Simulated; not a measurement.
## A flat layer of composition H2 (2 atoms a cell), a constructed model, named by its composition alone, at the in-plane lattice given

Method: PBE with D3(BJ) dispersion (plane waves to 420 eV, PAW).

Slab: 2 atoms; k 7x7x1, smearing 0.05 eV, dipole-corrected; all atoms relaxed; held to the start's symmetry, so lower structures may exist; spin-polarised (start moments in μB, atoms counted from 1: H1 1, H2 -1), no spin-orbit, no U.

End structure:

```xyz
2
Lattice="2.8284 0.0000 0.0000 0.0000 2.8284 0.0000 0.0000 0.0000 17.0000" Properties=species:S:1:pos:R:3 pbc="T T T"
H      0.0000     0.0000     8.0000
H      1.4142     1.4142     8.0000
```

The energy released by relaxation is 0.000 eV, because symmetry fixes every atom's place; this doesn't show that the layer is stable, and atoms free to move would pair into H2 molecules. The layer ends antiferromagnetic, with site moments of 0.42 and -0.42 μB that cancel to 0.00 μB for the cell. The cost comes out as roughly 20 core-seconds.
